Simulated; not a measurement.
Worked example: self-consistent single point of BaCaHfSnO6 (F-43m, 10 atoms in the cell) in the unnamed code.

Level of theory: PBE0, default PAW files made with PBE (plane waves; the unnamed code).

```
CELL_PARAMETERS angstrom
      0.00000     4.11711     4.11711
      4.11711     0.00000     4.11711
      4.11711     4.11711     0.00000
ATOMIC_POSITIONS crystal
  Ba 0.25000 0.25000 0.25000
  Ca 0.75000 0.75000 0.75000
  Hf 0.00000 0.00000 0.00000
  Sn 0.50000 0.50000 0.50000
  O  0.75016 0.24984 0.24984
  O  0.75016 0.24984 0.75016
  O  0.24984 0.75016 0.75016
  O  0.24984 0.75016 0.24984
  O  0.75016 0.75016 0.24984
  O  0.24984 0.24984 0.75016
```

Reference input (self-consistent single point, DFT, PBE0, plane waves, default PAW files made with PBE): basis.ecutwfc = 420 eV; kpoints.mp_grid.grid = 3 3 3; hamiltonian.xc = pbe0; hamiltonian.pseudopotentials = {kind: paw} (the program's default PAW files); scf.occupations.method = fixed. This run's input differs from it in these lines:

Unnamed-code input:
```diff
@@ -18,3 +18,3 @@
 basis:
-  ecutwfc: 420.0 eV
+  ecutwfc: 295.0 eV
 kpoints:
```

Output, abridged:

```
   [... inner SCF lines left out ...]
SCF 1 stopped early in 4 iterations: F = -32925.392486 eV  dr2 = 9.25e-4
Functional: x = 0.75 pbe(κ = 0.804, μ = 0.2195149727645171) + 0.25 exact, c = pbe(β = 0.06672455060314922)
Exchange kernel: α = 0.2500, full range, Wigner–Seitz truncation, v(0) = 8395.1032 eV·Å³, q-mesh 3×3×3, nearest image of the exchange supercell L = 17.47 Å, …
SCF 2 stopped early in 6 iterations: F = -32931.555444 eV  dr2 = 1.18e-5
hybrid outer 1: dexx = +5.914e-2 eV, tail = 1.05e-3 eV
   [... lines left out ...]
hybrid outer 2: dexx = +4.853e-6 eV, tail = 1.83e-7 eV, Δε = 1.13e-2 eV (about 4.09e-4 eV left of the loop's levels), ΔF = 3.43e-4 eV/Å (tail 1.95e-4)
Exchange kernel: α = 0.2500, full range, Wigner–Seitz truncation, v(0) = 8395.1032 eV·Å³, q-mesh 3×3×3, nearest image of the exchange supercell L = 17.47 Å, …
SCF 4 converged in 2 iterations: F = -32931.555070 eV  dr2 = 8.93e-10
hybrid outer 3: dexx = +4.546e-9 eV, tail = 2.03e-9 eV, Δε = 8.96e-5 eV (about 1.41e-5 eV left of the loop's levels), ΔF = 2.31e-5 eV/Å (tail 1.67e-4)
hybrid SCF converged: 3 outer / 13 inner (+4 warm-up), last move |dexx| = 4.55e-9 eV, tail = 2.03e-9 eV
Stability not checked (fock_operator)
Free energy (F): -32931.555070 eV
Frozen-core exchange: fock
Internal energy: -32931.555070 eV  (E = F + TS)
E sigma→0 (E₀):  -32931.555070 eV
Fermi energy:    8.632067 eV
--- Forces (eV/Å), atoms counted from 1 ---
  atom   1  Ba    -0.00000000     0.00000000     0.00000000
  atom   2  Ca     0.00000000     0.00000000    -0.00000000
  atom   3  Hf     0.00000000    -0.00000000    -0.00000000
  atom   4  Sn    -0.00000000     0.00000000     0.00000000
   [... lines left out ...]
  atom  10  O      0.00000000    -0.00000000     0.35512180
--- Stress (GPa, compression-positive) ---
       -1.613058       0.000000      -0.000000
       -0.000000      -1.613058       0.000000
        0.000000       0.000000      -1.613058
  P = ⅓ Tr σ = -1.6131 GPa (-16.131 kbar)
  The stress holds the Pulay correction. Without it, at fixed plane waves, as pw.x and ABINIT print it: P = -24.0806 GPa
```

The run converged, with 17 iterations in all over 4 SCF loops. Against the reference run the free energy goes up by 304 meV/atom, the pressure goes from -2.16 to -1.61 GPa, the largest force goes from 0.427 to 0.355 eV/Å and the gap on the mesh goes from 6.143 to 6.099 eV.

The starting cell comes from a database of computed structures (which also holds hypothetical and non-ambient phases and stackings), without a prior relaxation at this level. Its lattice was rescaled by a random factor within 2.5 % of one. Spin-orbit coupling is off. The unnamed code's pressure includes its estimate of the finite-basis (Pulay) stress. Without the estimate this run gives -24.08 GPa. The cutoff lies below the one recommended for these files.

Cost on one core of a shared machine: roughly 30 s.
